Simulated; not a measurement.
Input for (MgS)2/(ZnS)4 zinc blende (111) superlattice on MgS (MgS held in this type, which need not be the stable form):

Input:
```yaml
crystal:
  lattice:
    - [4.029182042, -0.000000029, 0.0]
    - [-2.014590996, 3.489374019, 0.0]
    - [0.0, 0.0, 18.815778043]
  atoms:
    - { symbol: Mg, position: [0.0, 0.0, 0.001172427] }
    - { symbol: S, position: [0.0, 0.0, 0.132179146] }
    - { symbol: Mg, position: [0.333333333, 0.666666667, 0.17587169] }
    - { symbol: S, position: [0.333333333, 0.666666667, 0.307070356] }
    - { symbol: Zn, position: [0.666666667, 0.333333333, 0.344764547] }
    - { symbol: S, position: [0.666666667, 0.333333333, 0.470136884] }
    - { symbol: Zn, position: [0.0, 0.0, 0.507273536] }
    - { symbol: S, position: [0.0, 0.0, 0.632822732] }
    - { symbol: Zn, position: [0.333333333, 0.666666667, 0.670038149] }
    - { symbol: S, position: [0.333333333, 0.666666667, 0.795555538] }
    - { symbol: Zn, position: [0.666666667, 0.333333333, 0.833082147] }
    - { symbol: S, position: [0.666666667, 0.333333333, 0.95849455] }
basis:
  ecutwfc: 500
  ecutrho_ratio: 4
  xc_grid: 4
kpoints:
  mp_grid: { grid: [9, 9, 2] }
hamiltonian:
  xc: r2scan
  dispersion: none
  pseudopotentials: { kind: paw }
scf:
  n_extra_bands: 12
  occupations: { method: fermi_dirac, width: 0.01 }
  convergence: { dr2_threshold: 0.000000001 }
output:
  eigenstates:
    kpoints:
      - [0, 0, 0]
      - [0, 0, 0.5]
      - [0.333333333333, 0.333333333333, 0]
      - [0.5, 0, 0]
    e_range: [-4, 6]
    localisation: true
  eigenvalues: true
```

Level of theory: r2SCAN (plane waves to 500 eV, PAW). Spin–orbit coupling is left out. Its k-point mesh 9×9×2, Fermi–Dirac width 0.01 eV.

Task: Write the closing report of this run, without the band table and long remarks, to eight decimals at most.

Result: 
```
SCF converged after 12 iterations
Free energy (F): -22604.315143 eV
Harris-Foulkes:  -22604.315143 eV  (|F-HF|=1.24e-10)
Internal energy: -22604.315143 eV  (E = F + TS)
E sigma→0 (E₀):  -22604.315143 eV
Fermi energy:    5.258041 eV
--- Per-component energies (eV) ---
  E_band       = -852.711409
  E_kinetic    = 1306.733535
  E_local      = -12589.414317  (includes V_loc(G=0)·N_el)
  E_nonlocal   = 2837.287486
  E_hartree    = 5087.093466
  E_xc         = -1096.843772
  E_vxc        = -855.009953  (∫ρ·V_xc dr)
  E_paw        = -11656.122043  (= ΣΔE_a)
  E_vpaw       = -1769.740181  (= ΣTr[D̂ρ^β])
  E_aug_tail   = -0.000210  (compensation charges beyond the density's cutoff)
  E_vtau       = 43.245837  (kinetic-family band-sum trace: ∫τ·v_τ [+ j·A + Jᵃ·Aᵃ] dr)
  E_ewald      = -6491.607797
  E_core_change = -1.441492  (= ΣΔE_core)
  E_smearing   = 0.000000  (= −TS)
  E_closure    = 0.000000  (closes the sum)
  Σ components = -22604.315143   (vs F -22604.315143, Δ=0.00e0)
```

Cost: roughly 70 core-seconds.
